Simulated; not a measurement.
Base system: MoS₂ (space group R3m, No. 160; layered, stacked along the Cartesian z axis).

```
CELL_PARAMETERS angstrom
      1.58770     0.91666     6.19534
     -1.58770     0.91666     6.19534
      0.00000    -1.83332     6.19534
ATOMIC_POSITIONS crystal
  Mo 0.00000 0.00000 0.00000
  S  0.75029 0.75029 0.75029
  S  0.58300 0.58300 0.58300
```

The values are results of an electronic-structure code, r2SCAN+rVV10, PAW, cutoff 500 eV, no spin-orbit coupling, earlier PAW set, not measurements.

Base values:

| Quantity | Result |
|---|---|
| Gap character | indirect, T → k = (0.143, 0.476, -0.191) in the run's primitive reciprocal basis |

It is then changed as follows: electron doping at 3.0×10^21 cm⁻³ (0.162 per cell), with a uniform compensating background at fixed cell and a 300 K Fermi–Dirac width.

### Question
How does this affect the gap character and Fermi level from band edge?

### Answer
The gap character becomes indirect, T → Γ–S₀ (56 % along) (base: indirect, T → k = (0.143, 0.476, -0.191) in the run's primitive reciprocal basis); the Fermi level relative to the doped band's edge (positive inside the band; to 0.05 eV) is +0.20 eV.

Charged cell with a jellium background: band edges are those of the host's band count, energies are not comparable with the neutral cell, and many-body gap narrowing is missing. Semilocal Kohn–Sham gaps tend to fall short of experiment. Stability against distortions was not tested.
